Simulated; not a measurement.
**A computed series for Au: response to strain**

Start from Au in the fcc (Cu type) structure (space group Fm-3m, No. 225; relaxed with 0.1 eV smearing).

```
Au
1.0
    0.00000     2.06226     2.06226
    2.06226     0.00000     2.06226
    2.06226     2.06226     0.00000
Au
1
Direct
  0.00000   0.00000   0.00000
```

Cartesian axes are those of the cell as printed.

Strains are applied to the cell and any free atomic positions relax; under biaxial strain the out-of-plane vector relaxes too.

The values are results of r2SCAN (PAW, no SOC), not measurements.

Notes on the quantities. in-plane stress: mean in-plane stress (compression positive).

| case | in-plane stress | volume per atom |
|---|---|---|
| base | – | 17.54 Å³ |
| biaxial strain +0.42 %, plane normal [111], relaxed out of plane | ___ | ___ |
| biaxial strain +0.83 %, plane normal [111], relaxed out of plane | -0.7 GPa | 17.60 Å³ |
| biaxial strain +1.25 %, plane normal [111], relaxed out of plane | -1.1 GPa | 17.64 Å³ |
| biaxial strain +1.67 %, plane normal [111], relaxed out of plane | -1.5 GPa | 17.69 Å³ |
| biaxial strain +2.08 %, plane normal [111], relaxed out of plane | -1.8 GPa | 17.73 Å³ |
| biaxial strain +2.50 %, plane normal [111], relaxed out of plane | -2.2 GPa | 17.78 Å³ |

Problem. Complete the table.

Solution. 
- biaxial strain +0.42 %, plane normal [111], relaxed out of plane, in-plane stress: -0.4 GPa
- biaxial strain +0.42 %, plane normal [111], relaxed out of plane, volume per atom: 17.57 Å³

Stability against distortions was not tested.
